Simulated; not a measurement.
Consider NaF in the rock salt structure (space group Fm-3m, No. 225; a = 4.701 Å). Axes: x, y, z lie along the cube axes.

Calculations: PBE (plane waves to 420 eV, PAW, spin-orbit coupling left out).

Perturbation: the cell is stretched by 2.00 % along z with no lateral relaxation; the atoms relax in the strained cell.

**Question.** Predict the stress tensor and what it implies for the stiffness.

**Answer.** Stress of the strained cell less that of the base (GPa, compression positive):
```
  -0.42    0.00    0.00
   0.00   -0.42    0.00
   0.00    0.00   -1.58
```

Then −Δσ_ii/ε with ε = 0.0200 gives secant stiffness values (nonlinear terms included at this strain): C33 ≈ 79 GPa, C13 ≈ 21 GPa and C23 ≈ 21 GPa.

Stability against distortions was not tested.

The program is a first-principles code.
